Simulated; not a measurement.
Results of PBE0 form with 10 % exact exchange (PAW) for HfO2 (model structure, started from the CdI2 type, P-3m1, No. 164, 3 atoms in the cell).

Run with plane-wave cutoff 460 eV, 9×9×6 k mesh (along the axes of the cell as run), Fermi–Dirac smearing 0.01 eV, scalar-relativistic PAW data made under PBE.

Cell (relaxed with PBE-D3(BJ)):

HfO$_{2}$ is modelled in the trigonal space group P-3m1 (No. 164), the CdI2 type structure, Pearson symbol hP3. Cell: a = 3.240 Å, b = 3.240 Å, c = 4.664 Å, α = 90.00°, β = 90.00°, γ = 120.00°. Hf on 1a has 6 O at 2.108 Å (octahedral). O on 2d sees 3 Hf at 2.108 Å (trigonal pyramidal). (Neighbours: up to the widest gap in distance over summed covalent radii, below 1.35, at either atom; cation-cation and far metal-metal contacts left out.)

Question: Give the computed band gap, smallest direct gap on the k points sampled and direct gap at Γ.

Answer: 
band gap: 5.42 eV
smallest direct gap on the k points sampled: 5.83 eV
direct gap at Γ: 6.13 eV

Note: the relaxation could raise the start's symmetry but not lower it, so the cell can be a saddle point; cell and atoms aren't relaxed at this level (largest force component 0.19 eV/Å, pressure 0.6 GPa); the cell has widely spaced layers, whose spacing comes from the PBE-D3(BJ) relaxation.

Spin–orbit coupling is not included.

Computed values are for the static lattice.

Cost on a shared machine: roughly 7 core-minutes.

A model structure was made by putting elements into a prototype or built by hand; it is no filed structure, need not be a known phase, and can be a saddle point held by its symmetry.
